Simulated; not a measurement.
Thermal properties of zinc blende ZnSe at 300 K from the quasi-harmonic free energy (plane waves, PAW), for several functionals and conditions. The first row is the reference, at zero pressure. Dynamical quadrupoles are not included in the interpolation of the phonons between the solved wave vectors.

| run | q mesh / k mesh | V (Å³/atom) | α_L (10⁻⁶/K) | bulk modulus B_T (GPa) | γ | C_P (J/mol/K) |
|---|---|---|---|---|---|---|
| LDA | 5×5×5 / 10×10×10 | 21.74 | 7.3 | 67.9 | 0.82 | 47.4 |
| LDA, coarser phonon mesh (3×3×3) | 3×3×3 / 9×9×9 | 21.73 | 7.0 | 67.8 | 0.79 | 47.4 |
| PBE | 5×5×5 / 10×10×10 | 23.78 | … | … | 0.95 | 48.1 |
| PBEsol | 5×5×5 / 10×10×10 | 22.53 | 8.0 | 61.5 | 0.84 | 47.7 |
| LDA, pressure 15 GPa | 5×5×5 / 10×10×10 | 18.57 | -1.9 | 123 | -0.34 | 45.7 |

Question: Some entries are withheld; supply them.

Answer: 
- PBE, α_L (10⁻⁶/K): 9.9
- PBE, bulk modulus B_T (GPa): 53.1

Whether this phase is the stable one at each condition was not tested.

The PAW data sets were generated under PBE and serve the other functionals too.

The program is an electronic-structure code.
